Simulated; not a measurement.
Starting structure for CO on the 1x1 (10-10) surface of wurtzite GaN (cut with top plane Ga + N), one in a 2x1 cell, started at the site 'top N'.

```xyz
34
Lattice="6.4370 0.0000 0.0000 0.0000 5.2431 0.0000 0.0000 0.0000 28.5000" Properties=species:S:1:pos:R:3 pbc="T T T"
Ga     1.6092     5.3905     9.8846
Ga     4.8277     5.3905     9.8846
N      1.6092     1.9573     9.6229
N      4.8277     1.9573     9.6229
Ga     0.0000     2.5832    10.4285
Ga     3.2185     2.5832    10.4285
N      0.0000     4.5528    10.5107
N      3.2185     4.5528    10.5107
Ga     0.0000     5.2433    12.4420
Ga     3.2185     5.2433    12.4420
N      0.0000     1.9626    12.3899
N      3.2185     1.9626    12.3899
Ga     1.6092     2.5945    13.2937
Ga     4.8277     2.5945    13.2937
N      1.6092     4.5739    13.3201
N      4.8277     4.5739    13.3201
Ga     1.6092     5.2160    15.2063
Ga     4.8277     5.2160    15.2063
N      1.6092     1.9523    15.1799
N      4.8277     1.9523    15.1799
Ga     0.0000     2.6217    16.0580
Ga     3.2185     2.6217    16.0580
N      0.0000     4.5842    16.1101
N      3.2185     4.5842    16.1101
Ga     0.0000     5.2047    18.0715
Ga     3.2185     5.2047    18.0715
N      0.0000     1.9312    17.9893
N      3.2185     1.9312    17.9893
Ga     1.6092     2.7690    18.6154
Ga     4.8277     2.7690    18.6154
N      1.6092     4.5788    18.8771
N      4.8277     4.5788    18.8771
C      1.6092     4.5788    20.6970
O      1.6092     4.5788    21.8470
```

The numbers are results of PBE with D3(BJ) dispersion (plane waves to 420 eV, PAW), not measurements.

Model: 34-atom slab, 9.3 Å thick at the start under the adsorbate (thin: gaps and levels are the slab's own), 3x4x1 mesh, Fermi-Dirac 0.01 eV, dipole correction, 16 atoms held, the rest relaxed; held to the start's symmetry, so lower structures may exist; no spin, no spin-orbit, no U. Held atoms (counted from 1): 1, 2, 3, 4, 5, 6, 7, 8, 9, 10, 11, 12, 13, 14, 15, 16.

### Question
Which atoms move most when this structure relaxes, how far, and what energy is gained?

### Answer
the energy falls by 3.98 eV. At the end it is bonded to Ga + N. In D3-corrected PBE it is, or lies within 0.03 eV of, the lowest of the starts that converged. The largest moves (atoms counted from 1): C33 moves 1.16 Å, 0.96 Å sideways along +y and 0.64 Å down. O34 goes with it, also along +y and 0.62 Å down. The surface atom Ga29 moves 0.60 Å.

Path of the relaxation:

| step | E − E_final (eV) |
|---|---|
| 1 | 3.983 |
| 6 | 1.011 |
| 12 | 0.636 |
| 17 | 0.533 |
| 23 | 0.472 |
| 28 | 0.376 |
| 34 | 0.029 |
| 40 | 0.000 |
